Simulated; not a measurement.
## Point defects in AlP

The reference is an 8-atom supercell of AlP in the zinc blende structure (space group F-43m, No. 216; a = 5.479 Å) at its relaxed geometry.

One neutral defect a cell, atoms relaxed at fixed cell.

Calculations: r2SCAN (plane waves to 500 eV, PAW, no spin-orbit coupling).

| variant | pressure | largest displacement of a host atom from its site in the perfect cell | energy gained by relaxation |
|---|---|---|---|
| perfect supercell | 0.0 GPa | – | – |
| H interstitial (started 2.37 Å from the nearest host atom), symmetric start | 1.1 GPa | 0.00 Å | – |
| P vacancy, symmetric start | -4.0 GPa | 0.06 Å | 0.05 eV |
| P on a Al site (antisite), symmetric start | -0.7 GPa | 0.01 Å | 0.00 eV |
| Al on a P site (antisite), symmetric start | 6.3 GPa | 0.11 Å | 0.35 eV |
| Si on a Al site, symmetric start | -2.8 GPa | 0.04 Å | 0.03 eV |

The magnetic state is the one reached from the starting moments; the real material's order can differ, and small cells can't hold many antiferromagnetic ones. In so small a cell the defect repeats every few ångströms: this is an ordered compound, not a dilute defect. The mesh was chosen for an insulator and is coarse for the gapless case. The defect started on the symmetric site and kept its symmetry, so it may sit on a saddle. Seeded moments were not kept for P vacancy, P on a Al site (antisite) and Si on a Al site.

The program is an electronic-structure code.
